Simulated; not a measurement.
A structure of rock-salt TaC (0 0 1) on 3C silicon carbide (0 0 1) (film strained to the substrate, started from cuts of the bulks and a machine-learned relaxation; slabs C5Si6 and C6Ta6, which can lie off the formulas) off equilibrium:

```xyz
23
Lattice="3.0971 0.0000 0.0923 0.0000 3.0971 -0.0632 2.3693 0.4673 26.4127" Properties=species:S:1:pos:R:3 pbc="T T T"
C      3.5470     1.5342     2.1664
C      3.4227     1.6120     6.5715
C      1.9310     3.1198     4.2848
C      3.3239     1.7318    10.9729
C      1.8244     3.2140     8.7026
Si     3.5108     3.1036     3.2772
Si     2.0311     1.5635     1.0751
Si     3.4030     3.1826     7.6327
Si     1.9057     1.5920     5.4336
Si     3.2954     3.3032    11.9859
Si     1.8074     1.6886     9.7875
C      1.6254     1.8829    16.1955
C      3.2461     0.2447    13.9195
C      4.5763     2.0275    20.9249
C      3.0956     0.4159    18.6097
C      4.4627     2.0390    25.6122
C      2.9819     0.4949    23.2426
Ta     3.1723     0.3369    16.3251
Ta     1.6930     1.7976    13.9638
Ta     3.0269     0.4805    20.9172
Ta     4.6437     1.9658    18.6169
Ta     2.9173     0.4851    25.4716
Ta     4.5316     2.0445    23.2064
```

Method: PBE (plane waves to 420 eV, PAW). Spin–orbit coupling is left out; the runs are not spin-polarised. Its k-point mesh 10×10×1, Fermi–Dirac width 0.05 eV.

### Question
What forces act on the atoms (eV/Å, in the order given), and what is the pressure?

### Answer
```json
[
 {"atom": "C1", "Fx": "-0.021", "Fy": "0.143", "Fz": "1.344"},
 {"atom": "C2", "Fx": "0.065", "Fy": "0.028", "Fz": "0.008"},
 {"atom": "C3", "Fx": "0.033", "Fy": "0.049", "Fz": "0.749"},
 {"atom": "C4", "Fx": "0.014", "Fy": "-0.114", "Fz": "-1.337"},
 {"atom": "C5", "Fx": "0.047", "Fy": "-0.019", "Fz": "-0.756"},
 {"atom": "Si6", "Fx": "0.041", "Fy": "0.007", "Fz": "-1.034"},
 {"atom": "Si7", "Fx": "-0.038", "Fy": "-0.048", "Fz": "0.084"},
 {"atom": "Si8", "Fx": "-0.034", "Fy": "0.061", "Fz": "0.203"},
 {"atom": "Si9", "Fx": "-0.019", "Fy": "0.013", "Fz": "-0.224"},
 {"atom": "Si10", "Fx": "0.002", "Fy": "-0.064", "Fz": "-0.134"},
 {"atom": "Si11", "Fx": "-0.082", "Fy": "0.080", "Fz": "1.011"},
 {"atom": "C12", "Fx": "-0.006", "Fy": "-0.002", "Fz": "-0.191"},
 {"atom": "C13", "Fx": "-0.027", "Fy": "0.077", "Fz": "0.288"},
 {"atom": "C14", "Fx": "0.022", "Fy": "-0.017", "Fz": "-0.062"},
 {"atom": "C15", "Fx": "0.003", "Fy": "0.015", "Fz": "0.021"},
 {"atom": "C16", "Fx": "0.004", "Fy": "-0.037", "Fz": "-0.199"},
 {"atom": "C17", "Fx": "-0.047", "Fy": "-0.006", "Fz": "0.188"},
 {"atom": "Ta18", "Fx": "-0.022", "Fy": "-0.025", "Fz": "-0.320"},
 {"atom": "Ta19", "Fx": "-0.072", "Fy": "0.171", "Fz": "2.206"},
 {"atom": "Ta20", "Fx": "0.092", "Fy": "-0.198", "Fz": "-0.036"},
 {"atom": "Ta21", "Fx": "0.046", "Fy": "-0.089", "Fz": "0.024"},
 {"atom": "Ta22", "Fx": "0.075", "Fy": "0.097", "Fz": "-2.167"},
 {"atom": "Ta23", "Fx": "-0.077", "Fy": "-0.122", "Fz": "0.335"}
]
```

Pressure: 4.21 GPa.
